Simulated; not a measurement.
Consider MgS in the rock salt structure (space group Fm-3m, No. 225; a = 5.203 Å).

Structures relaxed with r2SCAN, without spin-orbit coupling.

Base:

Simulated powder pattern, Cu Kα1, λ = 1.54056 Å (kinematic, ideal powder, no thermal factors, no anomalous dispersion; the 8 strongest lines at most, above 2 %, up to 2θ = 90°):

```
2θ (°)  I/Imax (%)    hkl
------  ----------  -----
29.71          3.7  (111)
34.45          100  (200)
49.51           66  (220)
61.71           22  (222)
72.62          9.8  (400)
82.91           27  (420)
```

After one change:

Simulated powder pattern, Cu Kα1, λ = 1.54056 Å (kinematic, ideal powder, no thermal factors, no anomalous dispersion; the 8 strongest lines at most, above 2 %, up to 2θ = 90°):

```csv
2θ (°),I/Imax (%)
30.40,16
35.02,100
35.72,44
50.36,32
50.88,59
63.26,29
84.55,14
84.96,13
```

Task: What was done to the base?
A) x(Be) = 0.75, 8 atoms, Pmmm
B) x(Be) = 0.667, 6 atoms, P-3m1
C) x(Be) = 0.25, 8 atoms, P4/mmm
D) x(Be) = 0.5, 4 atoms, R-3m

Result: C, x(Be) = 0.25, 8 atoms, P4/mmm. Its volume per atom is 16.47 Å³ against 17.61 Å³, and its space group is P4/mmm (No. 123).

Each cell is one ordered arrangement of few atoms, which overstates ordering effects compared with a random alloy. Whether these cells are dynamically stable was not tested.
